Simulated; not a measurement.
## What tensor shear ε_xy = +1.71 % does to Li

The reference is Li in the bcc (W type) structure (space group Im-3m, No. 229; a = 3.435 Å; relaxed with 0.1 eV smearing). Axes: x, y, z lie along the cube axes.

One thing is altered: tensor shear ε_xy = +1.71 % (engineering shear γ = 0.0342); the atoms relax in the strained cell.

Method: PBE, PAW, 420 eV (scalar-relativistic without spin-orbit coupling). k-mesh 27×27×27 (Γ-centred); smearing 0.1 eV (Fermi–Dirac).

```tsv
quantity	base	changed	shift
volume per atom	20.27 Å³	20.26 Å³	-0.01 Å³
space group	Im-3m (No. 229)	Fmmm (No. 69)	–
shortest interatomic distance	2.975 Å	2.941 Å	-0.034 Å
energy relative to the base (free energy F)	0 meV/atom	+0.8 meV/atom	+0.8 meV/atom
pressure (mean of the normal stresses, compression positive)	0.0 GPa	0.0 GPa	0.0 GPa
band gap	zero	zero	–
stress (xx, yy, zz, yz, xz, xy; compression positive)	–	(0.0, 0.0, 0.0, 0.0, 0.0, -0.4) GPa	–
```

Final structure:

```xyz
1
Lattice="-1.6882 1.6882 1.7176 1.6882 -1.6882 1.7176 1.7470 1.7470 -1.7176" Properties=species:S:1:pos:R:3 pbc="T T T"
Li     0.0000     0.0000     0.0000
```

No phonon test of stability was made.
